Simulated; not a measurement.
C on the Si site (C_Si) in alpha quartz (start: the Si site; 72-site cell, 2×2×2 Γ-centred sampling), O-rich (Δμ(Si) = -8.33 eV, Δμ(C) = -4.05 eV, bounded by CO2 (Pa-3); only phases computed here count, gases as isolated molecules at 0 K). Method: PBE, PAW (plane waves to 420 eV). In charge state 0 (not spin-polarised) the formation energy is 2.48 eV. The crystal has 2.49 × 10^22 Si sites per cm³.

Task: Estimate the equilibrium concentration at 1100 K in the dilute limit, leaving out vibrational entropy and degeneracy. Quartz is in its beta form at this temperature; take the alpha-phase formation energy as an approximation.

Result: kT = 0.0948 eV; c = N exp(−E_f / kT) = 2.49 × 10^22 × exp(−26.2) ≈ 1 × 10^11 cm^-3. An error of 0.2 eV in E_f moves this by a factor of 8.
